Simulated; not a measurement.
Starting geometry of a relaxation of a model of amorphous Ti24Si24, as a machine-learned potential (CHGNet) left it. It is a model cell: composition and starting density were chosen by hand, and all elements were melted together.

```yaml
crystal:
  lattice:
    - [9.00515, 0.00000, 0.00000]
    - [0.00000, 9.00515, 0.00000]
    - [0.00000, 0.00000, 9.00515]
  atoms:
    - { symbol: Ti, position: [0.95760, 0.11882, 0.77813] }
    - { symbol: Ti, position: [0.77277, 0.10117, 0.05359] }
    - { symbol: Ti, position: [0.26902, 0.41287, 0.19665] }
    - { symbol: Ti, position: [0.52054, 0.62912, 0.06497] }
    - { symbol: Ti, position: [0.22192, 0.77554, 0.08542] }
    - { symbol: Ti, position: [0.54972, 0.20403, 0.25067] }
    - { symbol: Ti, position: [0.57438, 0.48907, 0.39195] }
    - { symbol: Ti, position: [0.75261, 0.44453, 0.82098] }
    - { symbol: Ti, position: [0.53563, 0.07793, 0.54789] }
    - { symbol: Ti, position: [0.91197, 0.34312, 0.26779] }
    - { symbol: Ti, position: [0.79541, 0.28683, 0.54881] }
    - { symbol: Ti, position: [0.92331, 0.59659, 0.51908] }
    - { symbol: Ti, position: [0.42841, 0.78725, 0.57971] }
    - { symbol: Ti, position: [0.97832, 0.58742, 0.02871] }
    - { symbol: Ti, position: [0.62657, 0.83432, 0.33491] }
    - { symbol: Ti, position: [0.95843, 0.85919, 0.25890] }
    - { symbol: Ti, position: [0.05576, 0.09680, 0.45991] }
    - { symbol: Ti, position: [0.64966, 0.87515, 0.82596] }
    - { symbol: Ti, position: [0.84026, 0.90992, 0.58076] }
    - { symbol: Ti, position: [0.24503, 0.25932, 0.72624] }
    - { symbol: Ti, position: [0.13274, 0.75921, 0.75988] }
    - { symbol: Ti, position: [0.47955, 0.32665, 0.93765] }
    - { symbol: Ti, position: [0.31144, 0.97880, 0.31913] }
    - { symbol: Ti, position: [0.27590, 0.53520, 0.55856] }
    - { symbol: Si, position: [0.38817, 0.82549, 0.87002] }
    - { symbol: Si, position: [0.25557, 0.52148, 0.91986] }
    - { symbol: Si, position: [0.07040, 0.11706, 0.17285] }
    - { symbol: Si, position: [0.97139, 0.30746, 0.99064] }
    - { symbol: Si, position: [0.86732, 0.70067, 0.78813] }
    - { symbol: Si, position: [0.79353, 0.60948, 0.25568] }
    - { symbol: Si, position: [0.32105, 0.14704, 0.07990] }
    - { symbol: Si, position: [0.33502, 0.26477, 0.43934] }
    - { symbol: Si, position: [0.67616, 0.67474, 0.60068] }
    - { symbol: Si, position: [0.49256, 0.58377, 0.77863] }
    - { symbol: Si, position: [0.69636, 0.40269, 0.10182] }
    - { symbol: Si, position: [0.03444, 0.45651, 0.75208] }
    - { symbol: Si, position: [0.36868, 0.67593, 0.31580] }
    - { symbol: Si, position: [0.13236, 0.80187, 0.48193] }
    - { symbol: Si, position: [0.74603, 0.79941, 0.07589] }
    - { symbol: Si, position: [0.07884, 0.36149, 0.49273] }
    - { symbol: Si, position: [0.51825, 0.34570, 0.64451] }
    - { symbol: Si, position: [0.50509, 0.94458, 0.09394] }
    - { symbol: Si, position: [0.97237, 0.89398, 0.96824] }
    - { symbol: Si, position: [0.78095, 0.07807, 0.35613] }
    - { symbol: Si, position: [0.20022, 0.01817, 0.88504] }
    - { symbol: Si, position: [0.67533, 0.15657, 0.78165] }
    - { symbol: Si, position: [0.26221, 0.00242, 0.61891] }
    - { symbol: Si, position: [0.08952, 0.59747, 0.29475] }
```

Calculation: PBE, scalar-relativistic without spin-orbit coupling (plane waves to 420 eV, PAW). Sampling: one k-point at (1/4, 1/4, 1/4); Fermi-Dirac width 0.1 eV; no spin polarisation. One k-point is coarse where levels lie close to the Fermi energy, as here: forces can move by some tenths of an eV/Å on a denser mesh. The cell may change its volume and shape.

Neighbours within Ti-Ti 3.96 Å, Ti-Si 3.34 Å, Si-Si 2.74 Å count as bonded.

Problem. What does the relaxation do?

Solution. The energy falls by 36 meV/atom in 11 steps, and the largest force component goes from 0.74 to 0.009 eV/Å. The run converged. The volume changes by +0.5 %, to 733.7 Å³ (the energy change holds a step of up to some meV/atom where a fresh plane-wave basis is taken at the new cell). Stress components of up to 0.0 GPa stay. Mean coordination at one set of cut-offs (metal atoms count anions alone where O, N, F or Cl are present): Ti 14.38 to 14.96, Si 9.21 to 9.46.

Problem. How do the atoms move (Å, apart from the cell's own change and a common shift)?

Solution. 
```csv
atom,dx,dy,dz
Ti24,0.05,-0.09,0.53
Ti3,-0.29,-0.27,-0.04
Ti20,0.02,-0.01,0.37
Si28,0.28,0.03,-0.11
Ti14,-0.25,0.08,-0.10
Si40,0.05,0.20,-0.17
Si46,0.17,-0.14,-0.14
Ti1,0.16,0.13,-0.12
Ti4,-0.06,-0.07,0.20
Ti19,-0.04,0.19,0.07
Si29,0.02,-0.02,-0.20
Ti18,0.02,-0.17,0.10
Si48,-0.12,-0.01,-0.16
Ti7,-0.11,-0.04,0.15
Ti9,0.11,-0.10,-0.11
Ti10,0.02,-0.13,-0.13
Ti12,-0.02,0.14,-0.11
Si26,0.02,0.15,0.09
Si37,-0.12,-0.04,0.13
Si27,0.09,-0.14,-0.05
Si34,0.16,0.04,0.03
Si36,-0.06,0.00,-0.15
Si31,0.03,-0.05,-0.14
Ti8,0.04,-0.12,-0.09
Si41,0.01,-0.11,0.10
Ti17,0.01,0.10,-0.10
Ti11,0.08,0.08,-0.08
Si47,0.03,0.13,0.01
Ti5,-0.05,0.10,0.07
Si39,-0.02,0.05,0.12
Ti22,0.03,0.13,-0.02
Si30,-0.08,-0.09,0.04
Si35,0.06,-0.05,-0.10
Ti13,-0.12,-0.03,0.03
Si25,0.00,-0.12,0.01
Si33,-0.01,0.10,-0.07
Ti6,-0.07,-0.02,-0.09
Ti16,-0.06,0.01,0.09
Ti2,0.04,0.06,-0.07
Si32,0.03,-0.02,0.09
Si43,-0.06,0.07,-0.01
Si45,-0.03,-0.09,0.01
Si38,0.03,0.07,0.05
Ti23,0.04,0.04,0.06
Si42,0.07,0.00,-0.02
Ti21,-0.04,0.03,0.06
Ti15,-0.03,-0.05,0.03
Si44,-0.03,0.04,-0.03
```
